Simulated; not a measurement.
Step 2 of the relaxation of Cu interstitial in wurtzite GaN, charge +1: positions (Å) and forces (eV/Å). Calculation: PBE, PAW (plane waves to 420 eV). 2×2×2 shifted k-points, no spin polarisation. The relaxation began from host sites, with small random moves. Other starts of this defect can end lower.

```
97
Lattice="9.6554 0.0000 0.0000 0.0000 11.1491 0.0000 0.0000 0.0000 10.4862" Properties=species:S:1:pos:R:3:forces:R:3 pbc="T T T"
Ga    -0.0170     1.8638     5.2627    0.3847    0.1816   -0.0526
Ga    -0.0049     3.7747     2.6387    0.0869   -0.1749    0.0394
Ga     1.6709     0.9263     2.6887    0.8404    1.2629    0.4632
Ga     1.6075     4.6476     5.2425    0.1398   -0.0326    0.0265
N     -0.0111     1.9020     1.9648    0.2283    0.2601    0.6320
N     -0.0014     3.7247     4.6042   -0.0027   -0.1316   -0.0887
N      1.6274     0.9462     4.6145   -0.4389   -0.3763    0.1909
N      1.6128     4.6403     1.9731    0.0029    0.0772   -0.0522
Ga     0.0063     1.9334    10.4895   -0.2199    0.5355   -1.3723
Ga    -0.0037     3.7244     7.8550    0.0621    0.1076   -0.0668
Ga     1.6129     0.9362     7.8567   -0.0642    0.0661    0.0118
Ga     1.6147     4.6586    10.4800    0.0717    0.0010    0.0299
N     -0.0056     1.8660     7.2293    0.0920   -0.1098    0.0240
N      0.0005     3.7515     9.8249   -0.0411   -0.1568    0.1107
N      1.6061     0.9060     9.8474    0.1566    0.8454   -0.2638
N      1.6112     4.6503     7.2112   -0.0816   -0.0668    0.0336
Ga    -0.0017     7.4186     5.2556   -0.0003   -0.1261    0.0850
Ga    -0.0150     9.2479     2.6871    0.1061   -1.4061    0.6122
Ga     1.6147     6.4956     2.6201    0.0090   -0.0223    0.0535
Ga     1.6126    10.2108     5.2729    0.0779    0.2064   -0.1325
N     -0.0151     7.3931     1.9571    0.2578    0.6809    0.5551
N     -0.0081     9.2856     4.6475    0.2162    0.0278   -0.4154
N      1.6034     6.5046     4.5966    0.0525    0.0575   -0.1009
N      1.6210    10.2482     1.9891    1.1005   -1.2392    0.4376
Ga    -0.0176     7.4130    10.5040    0.2981    0.1718   -0.4428
Ga    -0.0059     9.2859     7.8525   -0.0092   -0.0472    0.1497
Ga     1.6108     6.4995     7.8603   -0.0404    0.0610    0.0358
Ga     1.6466    10.2229    10.4214    1.0933   -1.2681   -0.8244
N     -0.0042     7.4307     7.2215    0.0516    0.0029    0.0306
N     -0.0178     9.2928     9.8544    0.1848   -0.3029   -0.2749
N      1.6090     6.5091     9.8350   -0.1101    0.0607    0.0725
N      1.6085    10.2206     7.2379    0.0238   -0.0413   -0.0541
Ga     3.2204     1.8613     5.2456    0.2165    0.2339    0.1401
Ga     3.2247     3.7179     2.6233   -0.0245    0.1930    0.0817
Ga     4.8369     0.9249     2.6309    0.0222    0.2160   -0.0881
Ga     4.8232     4.6439     5.2390    0.0243    0.0124    0.0521
N      3.2296     1.8828     1.9729   -0.0439   -0.4489    0.1299
N      3.2205     3.7173     4.5932   -0.1038   -0.0019    0.0093
N      4.8289     0.9365     4.6022    0.0271   -0.1752   -0.1081
N      4.8228     4.6475     1.9703    0.0632    0.0338   -0.0642
Ga     3.2345     1.8556    10.4981   -0.1038    0.1626   -0.2624
Ga     3.2177     3.7242     7.8603   -0.0148   -0.1044   -0.1090
Ga     4.8239     0.9285     7.8579    0.0257    0.0570   -0.0377
Ga     4.8195     4.6375    10.4761    0.0564    0.0235    0.0574
N      3.2142     1.8578     7.2129    0.0364    0.0420    0.0875
N      3.2129     3.7221     9.8227   -0.0404   -0.2508    0.2476
N      4.8233     0.9210     9.8280    0.0703    0.0586    0.1433
N      4.8237     4.6422     7.2121    0.0383    0.0514   -0.0071
Ga     3.2210     7.4253     5.2380   -0.0109   -0.0844    0.0969
Ga     3.2714     9.2641     2.6590   -0.3905    0.0145   -0.4812
Ga     4.8248     6.5002     2.6207    0.0324   -0.1349    0.0050
Ga     4.8312    10.2203     5.2470    0.0165    0.1084   -0.0361
N      3.2184     7.4224     1.9697   -0.0539    0.2306    0.0443
N      3.2180     9.2900     4.5954   -0.0440    0.0286    0.2284
N      4.8310     6.5031     4.5910   -0.0534    0.0191   -0.0043
N      4.8186    10.2273     1.9674    0.2312   -0.1505    0.1063
Ga     3.2210     7.4212    10.4779   -0.0211   -0.1190    0.0586
Ga     3.2286     9.2819     7.8536   -0.0002   -0.0727   -0.0764
Ga     4.8208     6.5003     7.8558    0.0838   -0.0998    0.0318
Ga     4.8199    10.2204    10.4810    0.0227    0.0314   -0.0105
N      3.2209     7.4244     7.2135   -0.0967    0.1267   -0.0840
N      3.2447     9.2595     9.8223   -0.3479    0.3637    0.1372
N      4.8224     6.4916     9.8310    0.0236    0.0115    0.0327
N      4.8255    10.2195     7.2083    0.0024   -0.0035    0.0772
Ga     6.4333     1.8620     5.2487    0.0095    0.0965    0.0536
Ga     6.4328     3.7343     2.6229   -0.0490   -0.1671   -0.0095
Ga     8.0165     0.9559     2.6400   -1.0832    0.8011    1.0941
Ga     8.0454     4.6432     5.2432   -0.1326    0.0672    0.0912
N      6.4352     1.8681     1.9533   -0.0334   -0.0219    0.2623
N      6.4327     3.7193     4.5973    0.0841   -0.0308   -0.0663
N      8.0625     0.9444     4.6261   -0.2629   -0.3482   -0.4284
N      8.0446     4.6491     1.9738   -0.0954    0.0655   -0.0953
Ga     6.4470     1.8651    10.4702   -0.4575    0.0384    0.0750
Ga     6.4326     3.7200     7.8597   -0.0097   -0.0343   -0.0521
Ga     8.0454     0.9308     7.8675   -0.1025    0.1329   -0.1828
Ga     8.0320     4.6571    10.4775    0.0225   -0.0130    0.0523
N      6.4364     1.8589     7.2161   -0.0234   -0.0127    0.0648
N      6.4357     3.7159     9.8324   -0.0063    0.0613    0.0353
N      8.0128     0.9305     9.8301    0.5503   -0.0249    0.1422
N      8.0429     4.6497     7.2203    0.0016   -0.0416   -0.0763
Ga     6.4384     7.4209     5.2431   -0.0606    0.0750    0.0750
Ga     6.4242     9.2558     2.6283   -0.2995    0.2937    0.1451
Ga     8.0466     6.5000     2.6262   -0.2854   -0.0930    0.0639
Ga     8.0488    10.2110     5.2630   -0.2840    0.2838    0.0003
N      6.4325     7.4337     1.9718    0.0905   -0.1572   -0.0630
N      6.4371     9.2910     4.6036    0.0664   -0.0422   -0.1033
N      8.0458     6.5067     4.5983    0.0417   -0.0515   -0.0653
N      8.0183    10.2303     2.0139   -0.3192   -0.4949   -0.2729
Ga     6.4243     7.4104    10.4790   -0.0005   -0.0212    0.0115
Ga     6.4279     9.2816     7.8465   -0.0617   -0.0205   -0.0007
Ga     8.0432     6.5012     7.8608   -0.0115    0.0347    0.0366
Ga     7.9820    10.1789    10.4155   -0.4344    0.0291   -0.2758
N      6.4325     7.4267     7.2192    0.0355    0.0193   -0.0741
N      6.4060     9.2641     9.8283   -0.0392    0.0359   -0.0329
N      8.0493     6.5122     9.8377   -0.2128   -0.1119   -0.0286
N      8.0395    10.2260     7.2351    0.0436   -0.1141   -0.0668
Cu     0.0462    -0.0347     1.2814   -0.8525    0.2894   -0.1595
```

The cell's energy here lies 0.54 eV above the relaxed end, reached after 5 steps.
